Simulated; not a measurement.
Take Os in the diamond structure (space group Fd-3m, No. 227; a = 5.501 Å; a hypothetical phase, not in the database extracts checked) as the base.

Levels (PAW): PBEsol (420 eV, no spin-orbit coupling); PBEsol+SOC (420 eV, spin-orbit coupling included).

The geometry is relaxed with PBEsol.

PBEsol pressure: 0.0 GPa

Task: How does going to PBEsol+SOC change the pressure?

Result: The pressure goes from zero to 0.4 GPa.

Single points use the geometry relaxed with PBEsol. Differences between runs with and without spin-orbit coupling are approximate. Whether these cells are dynamically stable was not tested. The runs without spin-orbit coupling are not spin-polarised.
